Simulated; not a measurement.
A junction of SrTiO3 and SrHfO3 (cubic perovskite type) with the (001) plane, the lattice of SrHfO3, plain interfaces has a valence offset of -0.23 eV and a conduction offset of +2.03 eV (SrHfO3 less SrTiO3; cell of 4/4 layers).

Plane-wave PAW runs of the program at 420 eV without spin–orbit coupling: superlattices relaxed at PBE give the line-up of the potential, and HSE06 the edges of the strained bulks, on coarser meshes and at the points of PBE's edges. Conduction edges are the lowest valleys, and lattices are PBE's, which mostly lie over measured ones. Materials are held in the type named, stable or not.

The perovskites are held untilted and non-polar by symmetry, though SrTiO3 stretched this far (from 3.94 to 4.15 Å in the plane) would tend to turn ferroelectric.

The pair is picked from cases where an offset moves by 0.05 eV or more; larger jumps than 0.2 eV per 1 % of strain, or 0.6 eV, are left out as doubtful line-ups.

How do they change on going to the lattice of SrTiO3, all else kept?

The valence offset moves by +0.08 eV to -0.15 eV, and the conduction offset moves by -0.21 eV to +1.82 eV.
